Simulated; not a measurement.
Take Ru in the hcp (Mg type) structure (space group P6_3/mmc, No. 194; a = 2.6756 Å, c = 4.2237 Å; relaxed with 0.1 eV smearing) as the base. Axes: x lies along a and z along c of the hexagonal cell.

Computed with LDA, spin-orbit coupling left out.

For the base:

- Shortest interatomic distance = 2.617 Å

Perturbation: uniaxial strain ε_zz = −2.00 %, all other strain components held at zero, atoms relaxed at fixed cell.

What does the calculation give for the stress after the change?

The stress (xx, yy, zz, yz, xz, xy; compression positive) comes out as (4.5, 4.5, 15.9, 0.0, 0.0, 0.0) GPa.

Estimate the effect on the energy relative to the base.

The energy goes up by 13 meV/atom.

Estimate the effect on the shortest interatomic distance.

The shortest interatomic distance decreases by 0.034 Å, from 2.617 Å to 2.583 Å.

Whether these cells are dynamically stable was not tested. All final runs are without spin polarisation.
